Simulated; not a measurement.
Cost and result by functional for the surface energy of the (31-40) surface of hcp Cd in its 1x1 cell, outermost plane spacing 0.24 Å in the ideal cut, in the program (plane waves, PAW). Single points on the PBE structure, on one kind of machine; costs are rough ratios of the slab run's core time (references not counted) to the cheapest single point. r2SCAN's cost holds its higher cutoff (500 against 420 eV). Differences are taken against r2SCAN for comparison alone: no measured value is at hand, so the table doesn't rank accuracy.

Set-up: 30 atoms, 10.4 Å thick at the start (thin: atoms moved by up to 0.92 Å on relaxing, and the middle planes shifted too, so the centre is no longer bulk hcp and the surface energies are this distorted slab's, not a thick crystal's); mesh 7x4x1; 0.1 eV smearing; dipole correction on; all atoms relaxed; start symmetry kept, larger cells not searched; no spin, no spin-orbit, no U. These notes are the PBE run's.

| functional | relative cost | surface energy (J/m²) | less r2SCAN (J/m²) |
|---|---|---|---|
| LDA | 1 | 0.88 | 0.19 |
| RPBE | 1 | 0.30 | -0.38 |
| PBEsol | 1 | 0.76 | 0.08 |
| r2SCAN | 2 | 0.68 | 0.00 |
| PBE (the relaxed run's value) | – | 0.49 | -0.19 |

The values span 0.57 J/m², while the single points' costs differ by a factor of roughly 2. Differences are of unrounded values.

The program is a code for electronic structure.
